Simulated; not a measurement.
```yaml
crystal:
  lattice:
    - [3.60018, 0.00000, 0.00000]
    - [0.00000, 3.60018, 0.00000]
    - [0.00000, 0.00000, 5.25413]
  atoms:
    - { symbol: Zr, position: [0.00000, 0.00000, 0.00000] }
    - { symbol: Zr, position: [0.50000, 0.50000, 0.50000] }
    - { symbol: O, position: [0.00000, 0.50000, 0.19579] }
    - { symbol: O, position: [0.00000, 0.50000, 0.69579] }
    - { symbol: O, position: [0.50000, 0.00000, 0.30421] }
    - { symbol: O, position: [0.50000, 0.00000, 0.80421] }
```

No spin polarisation.

Method: PBE, no spin-orbit coupling, earlier PAW set. Γ-centred 9×9×6 mesh, Fermi–Dirac width 0.05 eV.

Question: What space group does the calculation give?

Answer: P4_2/nmc (No. 137).

Question: What is the computed pressure (mean of the normal stresses, compression positive)?

Answer: 3.11 GPa.

The cells carry an imposed strain or load. Stability against distortions was not tested. The cell was made from ZrO2 (space group P4_2/nmc, No. 137) by this change: isotropic strain −0.57 %. This is not the structure that ZrO2 has at room temperature and ambient pressure.
